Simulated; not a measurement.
**A self-consistent single point of MgSe (F-43m, 2 atoms in the cell) with the unnamed code**

Method of the run: HSE06, default PAW files made with PBE (plane waves; the unnamed code).

Input:

Unnamed-code input:
```yaml
crystal:
  lattice:
    - [0.00000000, 2.96893000, 2.96893000]
    - [2.96893000, 0.00000000, 2.96893000]
    - [2.96893000, 2.96893000, 0.00000000]
  atoms:
    - { symbol: Mg, position: [0.00000000, 0.00000000, 0.00000000] }
    - { symbol: Se, position: [0.25000000, 0.25000000, 0.25000000] }
basis:
  ecutwfc: 30.9 Ry
kpoints:
  mp_grid: { grid: [7, 7, 7] }
hamiltonian:
  xc: hse06
  pseudopotentials: { kind: paw }
scf:
  occupations: { method: fixed }
output:
  forces: true
  eigenvalues: true
  stress: true
```

Output (repeated stretches shortened):

```
WARN output.stress: scf.convergence.dr2_threshold = 1e-7 eV (the SCF's general default) is looser than the 2e-10 eV advised for a printed stress (1e-10 eV for …
WARN output.stress: scf.exx.energy_threshold = 1e-6 eV is looser than the 2e-8 eV advised for a stress under a hybrid functional (1e-8 eV for each atom of the …
WARN dft: RAYON_NUM_THREADS=1 ignored (pool sized by the plan → 1); use --threads N
Pseudopotentials: kind: paw
Pseudopotential: Mg, paw, valence charge 10
Pseudopotential: Se, paw, valence charge 16
davidson cushion auto → on  (no smearing: the cushion is to keep the highest requested band from converging to the state above it …
Crystal: 2 atoms, lattice volume = 52.340 Å³
Basis set: ecut = 420.4159175005146 eV, 965 PW (Γ), exchange–correlation on 60×60×60 points (8 copies of the dense FFT grid, shifted against one another)
Bands: 17, of which v1, the nominal top of the filled ones, is band 13 counted from 1 (12 counted from 0)
Symmetry: 24 space group operations
Space group: F-43m (ITA 216), of the structure as read, at distance tolerance 3.7e-5 Å
k-points: 20 of 343 (time reversal used)
PAW frozen core: Mg, regenerated for the run's functional, and the local potential with it
PAW frozen core: Se, regenerated for the run's functional, and the local potential with it
Initial density: superposition of atomic densities (neutral atoms: chi_scale 0, normalization atom), corrected by the library's trained network
Initial wavefunctions: pseudopotential atomic-orbital guess
Eigensolver: davidson
Functional: x = pbe(κ = 0.804, μ = 0.2195149727645171), c = pbe(β = 0.06672455060314922), warm-up for x = pbe(κ = 0.804, μ = 0.2195149727645171) + 0.25 (exact − pbe) at short range (hse, ω = 0.20786987370883472 Å⁻¹), c = pbe(β = [...]
   [... inner SCF lines left out ...]
SCF 1 stopped early in 2 iterations: F = -7395.384966 eV  dr2 = 1.82e-5
Functional: x = pbe(κ = 0.804, μ = 0.2195149727645171) + 0.25 (exact − pbe) at short range (hse, ω = 0.20786987370883472 Å⁻¹), c = pbe(β = 0.06672455060314922); HSE06 as pw.x's `hse` composes it (authors' and Libxc's form: `xc: wpbeh`)
Exchange kernel: α = 0.2500, screened, ω = 0.2079 Å⁻¹, Wigner–Seitz truncation, v(0) = 1046.9239 eV·Å³, q-mesh 7×7×7, nearest image of the exchange supercell L = 29.39 Å, pair-density grid 15×15×15, without the augmentation charges, whose exchange [...]
SCF 2 stopped early in 5 iterations: F = -7397.387238 eV  dr2 = 3.83e-6
hybrid outer 1: dexx = +3.936e-3 eV, tail = 5.93e-5 eV
Exchange kernel: α = 0.2500, screened, ω = 0.2079 Å⁻¹, Wigner–Seitz truncation, v(0) = 1046.9239 eV·Å³, q-mesh 7×7×7, nearest image of the exchange supercell L = 29.39 Å, pair-density grid 15×15×15, without the augmentation charges, whose exchange [...]
SCF 3 converged in 4 iterations: F = -7397.387328 eV  dr2 = 3.21e-9
hybrid outer 2: dexx = +7.749e-7 eV, tail = 2.75e-8 eV, Δε = 2.19e-3 eV (about 8.91e-5 eV left of the loop's levels)
hybrid SCF converged: 2 outer / 9 inner (+2 warm-up), last move |dexx| = 7.75e-7 eV, tail = 2.75e-8 eV
Stability not checked (fock_operator)
Free energy (F): -7397.387328 eV
Frozen-core exchange: fock
Harris-Foulkes:  -7397.387328 eV  (|F-HF|=1.96e-10)
Internal energy: -7397.387328 eV  (E = F + TS)
E sigma→0 (E₀):  -7397.387328 eV
Fermi energy:    3.554832 eV
--- Per-component energies (eV) ---
  E_band       = -855.239073
  E_kinetic    = 195.276214
  E_local      = -4403.608600  (includes V_loc(G=0)·N_el)
  E_nonlocal   = -502.517086
  E_hartree    = 1941.872125
  E_xc         = -108.208472
  E_vxc        = -109.909201  (∫ρ·V_xc dr)
  E_exx        = -119.870246  (= α·E_x^exact, valence–valence)
  E_paw        = -2108.964677  (= ΣΔE_a)
  E_vpaw       = 321.517017  (= ΣTr[D̂ρ^β])
  E_aug_tail   = -0.000579  (compensation charges beyond the density's cutoff)
  E_ewald      = -2290.260149
  E_core_change = -1.105861  (= ΣΔE_core)
  E_smearing   = -0.000000  (= −TS)
  E_closure    = 0.000002  (closes the sum)
  Σ components = -7397.387328   (vs F -7397.387328, Δ=0.00e0)
--- Forces (eV/Å), atoms counted from 1 ---
  atom   1  Mg     0.00000000    -0.00000000     0.00000000
  atom   2  Se    -0.00000000     0.00000000     0.00000000
  max |Σ_I F_I| component: 1.51e-16 eV/Å
--- Stress (GPa, compression-positive) ---
        0.395192       0.000000      -0.000000
       -0.000000       0.395192       0.000000
       -0.000000       0.000000       0.395192
  P = ⅓ Tr σ = 0.3952 GPa (3.952 kbar)
  The stress holds the Pulay correction. Without it, at fixed plane waves, as pw.x and ABINIT print it: P = 0.3844 GPa
--- Band table (eV; the first three rows and the last of 20) ---
  k-point 0: bands = ["-75.7206", "-45.5179", "-45.5179", "-45.5179", "-45.5136", "-45.5136", "-40.6132", "-40.6132", "-40.6132", "-9.1302", "3.5548", "3.5548", "3.5548", "7.1964", "11.8008", "11.8008", "11.8008"]
  k-point 1: bands = ["-75.7206", "-45.5179", "-45.5179", "-45.5178", "-45.5136", "-45.5136", "-40.6136", "-40.6133", "-40.6133", "-9.0221", "2.5860", "3.4714", "3.4714", "8.0899", "11.6070", "12.0278", "12.0278"]
  k-point 2: bands = ["-75.7206", "-45.5178", "-45.5178", "-45.5177", "-45.5135", "-45.5135", "-40.6146", "-40.6135", "-40.6135", "-8.7591", "1.1213", "3.2985", "3.2985", "8.8531", "11.9801", "11.9801", "12.0830"]
  k-point 19: bands = ["-75.7205", "-45.5177", "-45.5177", "-45.5175", "-45.5135", "-45.5135", "-40.6152", "-40.6146", "-40.6142", "-8.2865", "0.8317", "1.4311", "2.3388", "9.5035", "11.4261", "12.7049", "12.9681"]
```

The run converged, with 11 iterations in all over 3 SCF loops.

The starting cell comes from a database of computed structures (which also holds hypothetical and non-ambient phases and stackings), without a prior relaxation at this level. The unnamed code's pressure includes its estimate of the finite-basis (Pulay) stress.

Cost on one core of a shared machine: roughly 80 s.
